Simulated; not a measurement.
CaO: energy against strain

CaO (rock salt, Fm-3m, 14.092 Å³/atom at rest) under an equal strain ε in the (111) plane with the normal axis free, as in a coherent film. PBE in a plane-wave DFT program (PAW, default set), 420 eV, 12×12×12 Γ-centred mesh, Fermi-Dirac smearing 0.05 eV; ions are relaxed within the symmetry of each cell.

Here s stands for strain and y for E less E0.

| strain (%) | E less E0 (meV/atom) |
|---|---|
| -2.50 | ? |
| -1.25 | 3.29 |
| -0.83 | 1.45 |
| -0.42 | 0.37 |
| 0.00 | 0.00 |
| 0.42 | 0.37 |
| 0.83 | 1.39 |
| 1.25 | 3.12 |

Q: Using a parabola, estimate the missing y at s = -2.50 from the other rows, showing the fit.

A: Least squares gives y = 0.007 - 0.0540·s + 2.0478·s². Residuals (row less fit): 0.016, -0.013, -0.021, -0.007, 0.024, 0.017, -0.019; standard error 0.023 (degrees of freedom: 4). Twice the quadratic coefficient over the volume, 2 × 2.0478 meV × 10⁴ × 0.1602 / 14.092 Å³, is twice the biaxial elastic modulus of this plane = 466 ± 3 GPa. At the withheld row, y = 0.007 - 0.0540 × (-2.50) + 2.0478 × (-2.50)² = 12.941 meV/atom. The calculation gives 13.42 meV/atom, 0.479 meV/atom above the prediction (3.6 % of the range of y in the table). The row lies outside the fitted rows, so this is an extrapolation. From the scatter of the fitted rows alone, a prediction at this place has a standard error of 0.089 meV/atom, so the miss is 5.4 times that.

One order more, fitted to all 13 runs of the series, follows each within 0.01, so the miss is the next term of a smooth law. Rows are the converged runs of the series near zero and its far end; series whose fitted rows scatter by over a few per cent of the range, as at a crossing or softening among them, aren't shown in this form. Most that stay on the fit to the last digits aren't either.
